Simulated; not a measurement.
Consider NiO in the rock salt structure (space group Fm-3m, No. 225; a = 4.215 Å; ferromagnetic; relaxed with 0.1 eV smearing). Axes: x, y, z lie along the cube axes.

The values are results of PBE/PAW, scalar-relativistic without spin-orbit coupling, earlier PAW set, not measurements.

One thing is altered: a pure shear with ε_xz = ε_zx = -0.0325; the atoms relax in the strained cell.

**Question.** Predict the stress tensor and what it implies for the stiffness.

**Answer.** Stress of the strained cell less that of the base (GPa, compression positive):
```
    0.1     0.0     3.8
    0.0    -0.3     0.0
    3.8     0.0     0.1
```

Then −Δσ/γ with γ = 2ε = -0.0650 gives secant stiffness values (nonlinear terms included at this strain): C55 ≈ 59 GPa.

As a check, the harmonic strain energy −½ V₀ Δσ:ε is 7.2 meV/atom; the computed energy rise is 7.1 meV/atom.

No phonon test of stability was made. No Hubbard U is applied and the magnetic state is the run's own (NiO ferromagnetic); small cells can't hold the antiferromagnetic order that many such compounds have, so gaps and moments can be off. In its common phase, real NiO is an antiferromagnetic insulator at low temperature.
